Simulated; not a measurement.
BeBr2 (Ibam, No. 72) was calculated with r²SCAN-D4 (PAW).

Run with plane-wave cutoff 500 eV, 10×10×10 k mesh, gaussian smearing 0.02 eV, scalar-relativistic PAW data made under PBE.

Cell (relaxed at this level):

```xyz
6
Lattice="-2.7892 5.2497 2.7663 2.7892 -5.2497 2.7663 2.7892 5.2497 -2.7663" Properties=species:S:1:pos:R:3 pbc="T T T"
Be     0.0000     0.0000     1.3831
Be     0.0000     0.0000     4.1494
Br     1.1981     1.2019     0.0000
Br     1.5911     4.0478     2.7663
Br     1.1981    -1.2019     2.7663
Br     1.5911     6.4516     0.0000
```

Task: Give the computed band gap.

Result: 
- band gap: 6.01 eV (on the SCF k mesh)

Spin–orbit coupling is not included.

Computed values are for the static lattice.

Computing time: around 6 core-minutes (rough).

The program is a quantum-chemistry and plane-wave code.
